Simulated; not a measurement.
**Al3Sc: energy against strain**

Al3Sc (L1_2, Pm-3m, 17.314 Å³/atom at rest, cube axes along x, y and z) under a strain ε along a cube axis (axis z), the other axes held. PBE in a plane-wave DFT program (PAW, default set), 420 eV, 14×14×14 Γ-centred mesh, Fermi-Dirac smearing 0.10 eV; ions are relaxed within the symmetry of each cell.

Here s stands for strain and y for E less E0.

```
strain (%)  E less E0 (meV/atom)
----------  --------------------
-3.00                          ?
-1.20                       1.36
-0.60                       0.32
0.00                        0.00
0.60                        0.39
1.20                        1.47
```

Fit y of the 5 rows that show it with a parabola. Least squares gives y = 0.001 + 0.0483·s + 0.9821·s². Residuals (row less fit): 0.003, -0.006, -0.001, 0.006, -0.003; standard error 0.007 (degrees of freedom: 2). Twice the quadratic coefficient over the volume, 2 × 0.9821 meV × 10⁴ × 0.1602 / 17.314 Å³, is the elastic constant C11 = 182 ± 0.9 GPa.

Problem. What does the fit predict for y at s = -3.00, and how far is the calculated value from it?

Solution. y = 0.001 + 0.0483 × (-3.0) + 0.9821 × (-3.0)² = 8.695 meV/atom. The calculation gives 9.09 meV/atom, 0.395 meV/atom above the prediction (4.3 % of the range of y in the table). The row lies outside the fitted rows, so this is an extrapolation. From the scatter of the fitted rows alone, a prediction at this place has a standard error of 0.044 meV/atom, so the miss is 9.0 times that.

One order more, fitted to all 11 runs of the series, follows each within 0.01, so the miss is the next term of a smooth law. In a metal these values are sensitive to mesh and smearing; energies are taken to zero smearing, stresses follow the free energy. Rows are the converged runs of the series near zero and its far end; series whose fitted rows scatter by over a few per cent of the range, as at a crossing or softening among them, aren't shown in this form. Most that stay on the fit to the last digits aren't either.
